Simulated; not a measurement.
Step 2 of the relaxation of Eu on the Al site in wurtzite AlN, charge +1: positions (Å) and forces (eV/Å). These are PBE, PAW (plane waves to 420 eV) values and carry that method's errors. 2×2×2 shifted k-points, spin-polarised from a moment of 5 μB. The relaxation began from the geometry relaxed at the charge before, with small random moves. Other starts of this defect can end lower.

```
96
Lattice="9.3908 0.0000 0.0000 0.0000 10.8435 0.0000 0.0000 0.0000 10.0363" Properties=species:S:1:pos:R:3:forces:R:3 pbc="T T T"
Eu    -0.0197     1.8243     4.9388    0.1174   -0.0402   -0.0970
Al     0.0069     3.7016     2.4392   -0.0744    0.0416   -0.3898
Al     1.6344     0.8484     2.4410    0.0680    0.0935   -0.3094
Al     1.5887     4.6118     4.9860    0.2994   -0.0731    0.3917
N      0.0114     1.8085     2.0207   -0.1596   -0.0349    0.1305
N      0.0012     3.9253     4.3077   -0.1410   -0.1339    0.0263
N      1.7958     0.7405     4.3152    0.0391    0.3296    0.0495
N      1.6006     4.5438     1.8807   -0.0924   -0.0669    0.1524
Al     0.0026     1.8092    10.0530    0.0743   -0.0189   -0.0515
Al    -0.0067     3.6564     7.5884    0.3261   -0.1368    0.3296
Al     1.5796     0.8997     7.5999    0.5994   -0.5611    0.1547
Al     1.5883     4.5355    10.0265    0.0123    0.0472   -0.1035
N      0.0163     1.7909     7.2004   -0.3590    0.5586   -0.3828
N     -0.0015     3.6362     9.5116    0.0365   -0.0957   -0.1935
N      1.5849     0.8887     9.5119   -0.1395    0.0637   -0.1064
N      1.5660     4.5141     6.9163   -0.2481   -0.0076   -0.1453
Al     0.0058     7.2442     4.9928   -0.0987   -0.0808    0.0868
Al     0.0087     9.0238     2.4915   -0.0771   -0.0479   -0.1279
Al     1.5803     6.3444     2.4864   -0.0211    0.0350   -0.0946
Al     1.6071     9.8729     5.0056    0.3535   -0.4169    0.0872
N      0.0003     7.2215     1.8919    0.0356   -0.0138    0.0721
N      0.0170     9.0518     4.4038   -0.4220    0.1445    0.0717
N      1.5869     6.3799     4.3997   -0.0295    0.1129   -0.1066
N      1.5711     9.8955     1.8787    0.0510    0.0546    0.0989
Al     0.0002     7.2229    10.0128    0.0128    0.0210   -0.0052
Al     0.0004     9.0322     7.5057    0.1598   -0.0306    0.0417
Al     1.5664     6.3318     7.5066    0.0702    0.0522    0.0566
Al     1.5762     9.9051    10.0231   -0.0727   -0.0256   -0.0708
N      0.0028     7.2255     6.9062   -0.0342    0.0606   -0.0532
N     -0.0004     9.0310     9.4172    0.0863   -0.0244   -0.0474
N      1.5680     6.3293     9.4166   -0.0250   -0.0140   -0.0389
N      1.5832     9.9354     6.9146   -0.3500    0.3190    0.0892
Al     3.1851     1.7748     5.0211   -0.1636    0.5583    0.0221
Al     3.1359     3.6156     2.4835    0.0633    0.0315    0.1004
Al     4.6964     0.8987     2.4844    0.0034   -0.0178   -0.0654
Al     4.6827     4.5027     5.0025    0.1851    0.1361    0.0408
N      3.1593     1.8217     1.8797   -0.1337   -0.0740    0.1552
N      3.1122     3.6159     4.4172   -0.0646   -0.4412   -0.0948
N      4.6911     0.8885     4.3995    0.1941   -0.0702   -0.0996
N      4.6990     4.5165     1.8942   -0.0091   -0.1195    0.0659
Al     3.1505     1.8166    10.0250    0.0857   -0.0198   -0.0785
Al     3.1242     3.6182     7.5055    0.1647   -0.0945    0.0635
Al     4.6975     0.8975     7.5071    0.0880   -0.1894    0.2143
Al     4.6936     4.5176    10.0162    0.0262   -0.0072   -0.0261
N      3.1344     1.7933     6.9295   -0.2694    0.1632   -0.0943
N      3.1295     3.6122     9.4153    0.0218    0.0260   -0.0030
N      4.6971     0.8984     9.4158    0.0075    0.0602   -0.0228
N      4.6968     4.5129     6.9104   -0.0003   -0.1005   -0.0219
Al     3.1591     7.2164     5.0019    0.0736    0.0554    0.0984
Al     3.1448     9.0162     2.4842    0.0635   -0.0276   -0.0361
Al     4.6979     6.3161     2.4791   -0.0258    0.0335    0.0121
Al     4.6973     9.9253     4.9981   -0.0386   -0.0706    0.0322
N      3.1443     7.2210     1.8771   -0.0382    0.0490    0.0818
N      3.1750     8.9898     4.3922   -0.2112    0.1413    0.0696
N      4.6966     6.2936     4.3958    0.0144   -0.0670    0.0040
N      4.6998     9.9421     1.8881   -0.0390    0.0156    0.1021
Al     3.1385     7.2222    10.0065   -0.0133    0.0826   -0.0217
Al     3.1344     9.0371     7.5040    0.1741   -0.2061    0.1083
Al     4.6966     6.3188     7.5099   -0.0252    0.0225    0.0614
Al     4.6943     9.9397    10.0139    0.0559   -0.0545   -0.0463
N      3.1381     7.2229     6.9140   -0.0375    0.0228   -0.0383
N      3.1387     9.0325     9.4136    0.0130   -0.0607   -0.0013
N      4.6958     6.3164     9.4189    0.0287   -0.0274   -0.0414
N      4.6953     9.9403     6.9069    0.0824   -0.0152   -0.0258
Al     6.2092     1.8114     4.9977   -0.1921   -0.2032    0.4242
Al     6.2609     3.6185     2.4835   -0.0872   -0.0160    0.0760
Al     7.7598     0.8424     2.4289    0.0363    0.2970   -0.3958
Al     7.7826     4.5949     4.9974    0.1537    0.4306    0.1679
N      6.2372     1.8227     1.8812    0.0864   -0.0549    0.1258
N      6.2866     3.5997     4.4286   -0.2503    0.1177   -0.3453
N      7.5715     0.7500     4.2908    0.0397   -0.0394    0.2335
N      7.7923     4.5435     1.8837    0.1938   -0.0933    0.1331
Al     6.2392     1.8170    10.0263    0.0022   -0.0576   -0.0786
Al     6.2561     3.6142     7.5147    0.1368   -0.0608   -0.0610
Al     7.8172     0.8871     7.6141   -0.2908   -0.2016   -0.0303
Al     7.8074     4.5365    10.0267   -0.0972    0.0574   -0.0519
N      6.2746     1.7863     6.9271    0.1743    0.2851   -0.1667
N      6.2614     3.6117     9.4205   -0.0098    0.0540   -0.0440
N      7.8176     0.8884     9.5152   -0.0125    0.0737    0.0012
N      7.8513     4.5174     6.9174   -0.4012   -0.1476   -0.1095
Al     6.2328     7.2195     4.9996   -0.0896   -0.0701    0.1663
Al     6.2490     9.0175     2.4847   -0.0504   -0.0455   -0.0454
Al     7.8160     6.3431     2.4844   -0.0418    0.0780   -0.0191
Al     7.7605     9.8680     4.9915    0.3868   -0.1785    0.2969
N      6.2478     7.2251     1.8784    0.0839    0.0052    0.1054
N      6.2275     8.9909     4.4001   -0.0900    0.0727   -0.1129
N      7.8012     6.3887     4.3981    0.1396   -0.2249   -0.0026
N      7.8222     9.8975     1.8853    0.0756   -0.1118    0.0295
Al     6.2543     7.2267    10.0105   -0.0127   -0.0410   -0.0438
Al     6.2511     9.0271     7.5129    0.1038    0.0643   -0.0237
Al     7.8260     6.3298     7.5055    0.0339    0.1409    0.0714
Al     7.8263     9.9036    10.0255   -0.0623   -0.0340   -0.0342
N      6.2574     7.2207     6.9156    0.0161    0.0371   -0.0888
N      6.2575     9.0284     9.4184   -0.0251    0.0800   -0.0217
N      7.8225     6.3307     9.4149    0.0287   -0.0408   -0.0064
N      7.8392     9.9506     6.9220   -0.2520   -0.0180   -0.1793
```

The cell's energy here lies 0.13 eV above the relaxed end, reached after 5 steps.
